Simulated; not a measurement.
Step 2 of the relaxation of C interstitial in bcc Nb, charge 0: positions (Å) and forces (eV/Å). The numbers are results of PBE, PAW (plane waves to 420 eV), not measurements. 4×4×4 shifted k-points, no spin polarisation. The relaxation began from host sites. No random moves were made, so the site's symmetry is held. Other starts of this defect can end lower.

```
55
Lattice="9.9327 0.0000 0.0000 0.0000 9.9327 0.0000 0.0000 0.0000 9.9327" Properties=species:S:1:pos:R:3:forces:R:3 pbc="T T T"
Nb     0.0007     0.0007     0.0000    0.4200    0.4200    0.0000
Nb     1.6554     1.6554     1.8516    0.0000    0.0000    5.2594
Nb    -0.0271    -0.0271     3.3412   -0.0947   -0.0947    0.0257
Nb     1.6554     1.6554     4.9663    0.0000    0.0000    0.0000
Nb    -0.0271    -0.0271     6.5915   -0.0947   -0.0947   -0.0257
Nb     1.6554     1.6554     8.0811    0.0000    0.0000   -5.2594
Nb     0.0007     3.3102     0.0000    0.4200   -0.4200    0.0000
Nb     1.6554     4.9791     1.6625    0.0000    0.0418   -0.0115
Nb    -0.0271     3.3379     3.3412   -0.0947    0.0947    0.0257
Nb     1.6554     4.9707     4.9663    0.0000    0.0493    0.0000
Nb    -0.0271     3.3379     6.5915   -0.0947    0.0947   -0.0257
Nb     1.6554     4.9791     8.2702    0.0000    0.0418    0.0115
Nb    -0.0027     6.6218     0.0000   -0.0414    0.0000    0.0000
Nb     1.6554     8.2645     1.6625    0.0000   -0.0418   -0.0115
Nb    -0.0011     6.6218     3.3127    0.0675    0.0000   -0.0363
Nb     1.6554     8.2729     4.9663    0.0000   -0.0493    0.0000
Nb    -0.0011     6.6218     6.6200    0.0675    0.0000    0.0363
Nb     1.6554     8.2645     8.2702    0.0000   -0.0418    0.0115
Nb     3.3102     0.0007     0.0000   -0.4200    0.4200    0.0000
Nb     4.9791     1.6554     1.6625    0.0418    0.0000   -0.0115
Nb     3.3379    -0.0271     3.3412    0.0947   -0.0947    0.0257
Nb     4.9707     1.6554     4.9663    0.0493    0.0000    0.0000
Nb     3.3379    -0.0271     6.5915    0.0947   -0.0947   -0.0257
Nb     4.9791     1.6554     8.2702    0.0418    0.0000    0.0115
Nb     3.3102     3.3102     0.0000   -0.4200   -0.4200    0.0000
Nb     4.9682     4.9682     1.6578    0.0554    0.0554   -0.0011
Nb     3.3379     3.3379     3.3412    0.0947    0.0947    0.0257
Nb     4.9667     4.9667     4.9663   -0.0263   -0.0263    0.0000
Nb     3.3379     3.3379     6.5915    0.0947    0.0947   -0.0257
Nb     4.9682     4.9682     8.2749    0.0554    0.0554    0.0011
Nb     3.3136     6.6218     0.0000    0.0414    0.0000    0.0000
Nb     4.9682     8.2754     1.6578    0.0554   -0.0554   -0.0011
Nb     3.3120     6.6218     3.3127   -0.0675    0.0000   -0.0363
Nb     4.9667     8.2769     4.9663   -0.0263    0.0263    0.0000
Nb     3.3120     6.6218     6.6200   -0.0675    0.0000    0.0363
Nb     4.9682     8.2754     8.2749    0.0554   -0.0554    0.0011
Nb     6.6218    -0.0027     0.0000    0.0000   -0.0414    0.0000
Nb     8.2645     1.6554     1.6625   -0.0418    0.0000   -0.0115
Nb     6.6218    -0.0011     3.3127    0.0000    0.0675   -0.0363
Nb     8.2729     1.6554     4.9663   -0.0493    0.0000    0.0000
Nb     6.6218    -0.0011     6.6200    0.0000    0.0675    0.0363
Nb     8.2645     1.6554     8.2702   -0.0418    0.0000    0.0115
Nb     6.6218     3.3136     0.0000    0.0000    0.0414    0.0000
Nb     8.2754     4.9682     1.6578   -0.0554    0.0554   -0.0011
Nb     6.6218     3.3120     3.3127    0.0000   -0.0675   -0.0363
Nb     8.2769     4.9667     4.9663    0.0263   -0.0263    0.0000
Nb     6.6218     3.3120     6.6200    0.0000   -0.0675    0.0363
Nb     8.2754     4.9682     8.2749   -0.0554    0.0554    0.0011
Nb     6.6218     6.6218     0.0000    0.0000    0.0000    0.0000
Nb     8.2754     8.2754     1.6578   -0.0554   -0.0554   -0.0011
Nb     6.6218     6.6218     3.3086    0.0000    0.0000   -0.1043
Nb     8.2769     8.2769     4.9663    0.0263    0.0263    0.0000
Nb     6.6218     6.6218     6.6241    0.0000    0.0000    0.1043
Nb     8.2754     8.2754     8.2749   -0.0554   -0.0554    0.0011
C      1.6554     1.6554     0.0000    0.0000    0.0000    0.0000
```

The cell's energy here lies 1.11 eV above the relaxed end, reached after 6 steps.
